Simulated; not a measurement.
Reference: TiSe (P6_3/mmc), PBEsol, DFPT electron-phonon coupling, linearised Boltzmann equation (plane waves, PAW, scalar-relativistic); geometry: relaxed with this functional, without spin-orbit coupling.

```
CELL_PARAMETERS angstrom
      3.35642     0.00000     0.00000
     -1.67821     2.90675     0.00000
      0.00000     0.00000     6.75637
ATOMIC_POSITIONS crystal
  Ti 0.00000 0.00000 0.00000
  Ti 0.00000 0.00000 0.50000
  Se 0.33333 0.66667 0.25000
  Se 0.66667 0.33333 0.75000
```

| Quantity | Value |
|---|---|
| resistivity at 300 K | 41 μΩ·cm |

Swap Se for As, keeping the structure type. How do these values move?

TiAs (P6_3/mmc): volume per atom 16.5 to 17.1 Å³; resistivity at 300 K stays about the same (41 μΩ·cm to 43 μΩ·cm).

Replace Se by Sb on the same sites and relax. What happens?

TiSb (P6_3/mmc): volume per atom 16.5 to 21.3 Å³; resistivity at 300 K rises (41 μΩ·cm to 76 μΩ·cm).

Moves up to 9 % count as about the same. Metals; harmonic phonons alone scatter; means over directions. Halving the electron mesh moves these values by up to 6 %; q meshes are mostly untested. Some of the runs warned that the eigensolver left states short of its tolerance. Spin-orbit coupling is left out.

Formula and space group known from diffraction (Crystallography Open Database), not checked to be the room-temperature form: TiAs (P6_3/mmc), TiSb (P6_3/mmc), TiSe (P6_3/mmc).
